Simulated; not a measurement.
The reference is MgO in the rock salt structure (space group Fm-3m, No. 225; a = 4.254 Å).

Computed with plane-wave PAW DFT at the PBE level (unnamed code 420 eV), scalar-relativistic without spin-orbit coupling or spin polarisation.

Before the change:

```
Quantity                        Value
----------------------------  -------
Gap between the host's bands  4.46 eV
```

One thing is altered: 0.135 holes added to each cell, a density of 7.0×10^21 cm⁻³, with a uniform compensating background at fixed cell and a 300 K Fermi–Dirac width.

Task: What happens to the Fermi level from band edge and gap between the host's bands?

Result: The Fermi level relative to the doped band's edge (positive inside the band; to 0.05 eV) is +0.20 eV; the gap between the host's bands increases by 0.25 eV to 4.71 eV.

Carriers are added with a uniform compensating background; total energy and stress of such cells depend on the potential's zero and are not compared. Holes in oxygen 2p bands can spin-polarise, which was not tried here and would shift the Fermi level and band edges. Relaxations keep the symmetry of their start, so a distortion to a lower symmetry or another phase is not found.
